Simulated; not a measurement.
Functionals compared on a constructed model of the (111)B surface of zinc-blende InP (in the relaxation 3 Al–P bonds formed), P-terminated, 2x2 Al adatom at T4 (bottom of the slab: 3 H on 4 bottom sites), in the program (plane waves, PAW). The structure was relaxed with PBE; the other rows are single points on it. Cutoff 420 eV (500 eV for r2SCAN).

Set-up: 36 atoms, 14.8 Å thick at the start with caps and adatoms; mesh 3x3x1; 0.025 eV smearing; dipole correction on; 8 atoms held, the rest relaxed; symmetry of the start imposed; no spin, no spin-orbit, no U. In PBE it lies 0.07 eV a 1x1 cell over the lowest computed structure of the same composition (2x2 Al adatom at H3). These notes are the PBE run's.

```
functional  gap of the slab on its k-mesh (eV)  highest filled level below the top vacuum level (eV)  rough cost of the single point
----------  ----------------------------------  ----------------------------------------------------  ------------------------------
PBE                                       0.54                                                  4.92                               –
r2SCAN                              (withheld)                                            (withheld)        roughly 2.3 core-minutes
```

**Question.** Fill in the missing entries.

**Answer.** 
- r2SCAN, gap of the slab on its k-mesh (eV): 0.83
- r2SCAN, highest filled level below the top vacuum level (eV): 5.09

The program is a first-principles code.
